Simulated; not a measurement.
Unnamed-code run on KNbO3 (P4mm, 5 atoms in the cell): self-consistent single point.

Computed with PBE0, PAW files made with PBE (plane waves; the unnamed code).

```yaml
crystal:
  lattice:
    - [4.06233, 0.00000, 0.00000]
    - [0.00000, 4.06233, 0.00000]
    - [0.00000, 0.00000, 4.16085]
  atoms:
    - { symbol: K, position: [0.50000, 0.50000, 0.49995] }
    - { symbol: Nb, position: [0.00000, 0.00000, 0.01492] }
    - { symbol: O, position: [0.50000, 0.00000, 0.97414] }
    - { symbol: O, position: [0.00000, 0.50000, 0.97414] }
    - { symbol: O, position: [0.00000, 0.00000, 0.47165] }
```

Reference input (self-consistent single point, DFT, PBE0, plane waves, PAW files made with PBE): basis.ecutwfc = 420 eV; kpoints.mp_grid.grid = 5 5 5; hamiltonian.xc = pbe0; hamiltonian.pseudopotentials = {kind: paw} (the program's default PAW files); scf.occupations.method = gaussian; scf.occupations.width = 0.05 eV. This run's input differs from it in these lines:

Unnamed-code input:
```diff
@@ -14,3 +14,3 @@
 kpoints:
-  mp_grid: { grid: [5, 5, 5] }
+  mp_grid: { grid: [4, 4, 4], shift: [0.5, 0.5, 0.5] }
 hamiltonian:
```

Log, with long lists cut:

```
   [... inner SCF lines left out ...]
SCF 1 stopped early in 5 iterations: F = -7797.575634 eV  dr2 = 4.46e-4
Functional: x = 0.75 pbe(κ = 0.804, μ = 0.2195149727645171) + 0.25 exact, c = pbe(β = 0.06672455060314922)
Exchange kernel: α = 0.2500, full range, Wigner–Seitz truncation, v(0) = 9194.4081 eV·Å³, q-mesh 4×4×4, nearest image of the exchange supercell L = 16.25 Å, …
SCF 2 stopped early in 9 iterations: F = -7799.900998 eV  dr2 = 7.03e-7
hybrid outer 1: dexx = +3.083e-2 eV, tail = 4.91e-5 eV
   [... lines left out ...]
hybrid outer 2: dexx = +1.940e-6 eV, tail = 3.46e-8 eV, Δε = 3.35e-3 eV (about 8.93e-5 eV left of the loop's levels), ΔF = 1.57e-2 eV/Å (tail 1.77e-3)
Exchange kernel: α = 0.2500, full range, Wigner–Seitz truncation, v(0) = 9194.4081 eV·Å³, q-mesh 4×4×4, nearest image of the exchange supercell L = 16.25 Å, …
SCF 4 converged in 2 iterations: F = -7799.900705 eV  dr2 = 5.13e-9
hybrid outer 3: dexx = +3.388e-9 eV, tail = 1.07e-8 eV, Δε = 2.01e-4 eV (about 1.18e-4 eV left of the loop's levels), ΔF = 1.99e-4 eV/Å (tail 4.26e-4)
hybrid SCF converged: 3 outer / 16 inner (+5 warm-up), last move |dexx| = 3.39e-9 eV, tail = 1.07e-8 eV
Stability not checked (fock_operator)
Free energy (F): -7799.900705 eV
Frozen-core exchange: fock
Internal energy: -7799.900705 eV  (E = F + TS)
E sigma→0 (E₀):  -7799.900705 eV
Fermi energy:    8.100640 eV
--- Forces (eV/Å), atoms counted from 1 ---
  atom   1  K      0.00000000    -0.00000000     0.01991062
  atom   2  Nb     0.00000000    -0.00000000     0.85136698
  atom   3  O      0.00000000     0.00000000     0.24909257
  atom   4  O      0.00000000     0.00000000     0.24909257
  atom   5  O     -0.00000000    -0.00000000    -1.36941899
--- Stress (GPa, compression-positive) ---
      -12.185116       0.000000      -0.000000
        0.000000     -12.185116       0.000000
       -0.000000       0.000000     -12.311282
  P = ⅓ Tr σ = -12.2272 GPa (-122.272 kbar)
  The stress holds the Pulay correction. Without it, at fixed plane waves, as pw.x and ABINIT print it: P = -12.4143 GPa
```

The run converged, with 21 iterations in all over 4 SCF loops. 

The starting cell comes from a database of computed structures (which also holds hypothetical and non-ambient phases and stackings), without a prior relaxation at this level. Its lattice was rescaled by a random factor within 2.5 % of one. Forces in this geometry exceed 1 eV/Å. The unnamed code's pressure includes its estimate of the finite-basis (Pulay) stress.

These are the values that this program gave, and no reference. KNbO3 is an insulator, so the printed Fermi energy only marks a place in the gap. It depends on the k-mesh (7.76 eV with the reference input), and so do the forces (0.95 eV/Å on Nb with the reference input).
